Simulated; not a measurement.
Consider CsPbCl3 in the cubic perovskite structure (space group Pm-3m, No. 221; a = 5.736 Å). Axes: x, y, z lie along the cube axes.

Computed with an electronic-structure code, PBE, PAW, cutoff 420 eV, no SOC.

Before the change:

| Item | Value |
|---|---|
| Pressure | 0.0 kbar |

One thing is altered: uniaxial strain ε_zz = +0.60 %, all other strain components held at zero, atoms relaxed at fixed cell.

Question: Predict the new pressure, electron mass and energy relative to the base.

Answer: The pressure (mean of the normal stresses, compression positive) goes from zero to -1.3 kbar; the electron mass amounts to 0.12 mₑ along z, 0.94 mₑ across (at R); the energy is nearly the same.

With Pb present, leaving out spin-orbit coupling can change the band edges. The levels and masses belong to the bands next to the band gap. Effective masses come from finite differences of ±0.01 Å⁻¹. Whether these cells are dynamically stable was not tested. Many cubic perovskites are stable only at high temperature; tilts and polar distortions were not tested. This is not the structure that CsPbCl3 has at room temperature and ambient pressure.
